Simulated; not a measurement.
How far PBE and PBEsol part for PbS, holes 1.0×10^21 cm⁻³

Consider PbS in the rock salt structure (space group Fm-3m, No. 225; a = 6.0092 Å).

(Cell as relaxed with PBE.)

Levels (PAW): PBE (420 eV, scalar-relativistic without spin-orbit coupling); PBEsol (420 eV, without spin-orbit coupling).

Each level relaxes its own structure.

| base | PBE | PBEsol |
|---|---|---|
| volume per atom | 27.12 Å³ | 25.71 Å³ |
| lattice parameter a | 11.356 bohr | 11.154 bohr |
| band gap | 0.49 eV | 0.19 eV |

One thing is altered: holes 1.0×10^21 cm⁻³, on a uniform background at fixed cell.

| quantity | PBE | PBEsol |
|---|---|---|
| Fermi level relative to the doped band's edge (positive inside the band; to 0.05 eV) | +0.40 eV | (withheld) |
| gap between the host's bands | 0.52 eV | (withheld) |
| gap character | direct at L | (withheld) |
| shift of the gap caused by the change | +0.03 eV | (withheld) |

### Question
Given the PBE results, estimate those of PBEsol.

### Answer

- Fermi level relative to the doped band's edge (positive inside the band; to 0.05 eV), PBEsol: +0.50 eV
- gap between the host's bands, PBEsol: 0.22 eV
- gap character, PBEsol: direct at L
- shift of the gap caused by the change, PBEsol: +0.03 eV

PBE's Fermi level from band edge lies 0.10 eV below PBEsol's; PBE's gap between the host's bands lies 0.30 eV above PBEsol's; the two agree on the gap character and shift of the gap caused by the change. Neither level is exact; PBEsol is the comparison here, not a measurement.

Charged cell with a jellium background: band edges are those of the host's band count, energies are not comparable with the neutral cell, and many-body gap narrowing is missing. With Pb present, leaving out spin-orbit coupling can change the band edges. No phonon test of stability was made. The base started in P3_121 and relaxed to Fm-3m at this level. The zero or small gap of PbS can change with the level of theory.
